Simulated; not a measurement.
Consider AlIr in the CsCl type structure (space group Pm-3m, No. 221; a = 2.989 Å; a cell from a computed database, its experimental status unchecked). Axes: x, y, z lie along the cube axes.

The values are results of Kohn–Sham DFT with the PBEsol functional, run with PAW and 420 eV plane waves, no SOC, not measurements.

Base values:

The shortest interatomic distance is 2.589 Å.

One thing is altered: a free-standing slab of 6 layers (12 atoms, 2 a layer) is cut normal to [110], with 15 Å of vacuum and the in-plane cell held at bulk.

Problem. Estimate the effect on the change of the spacing d12 from its bulk value of 2.114 Å, excess energy per area of both faces, change of the spacing d23 from its bulk value of 2.114 Å and shortest interatomic distance.

Solution. The change of the spacing d12 from its bulk value of 2.114 Å is +1.3 %; the excess energy per area of both faces (slab less bulk energy over the cell's area: twice a surface energy) comes out as 4.1 J/m² (uncertain by up to 0.2 J/m²); the change of the spacing d23 from its bulk value of 2.114 Å amounts to -0.5 %; the shortest interatomic distance shrinks by 0.106 Å to 2.483 Å.

The spacings are taken between the mean heights of the layers' atoms. The outermost layer is rumpled: its Al atoms move outward and its Ir atoms inward. The excess energy carries the mismatch between the slab's and the bulk's meshes. No phonon test of stability was made. The final runs are not spin-polarised.
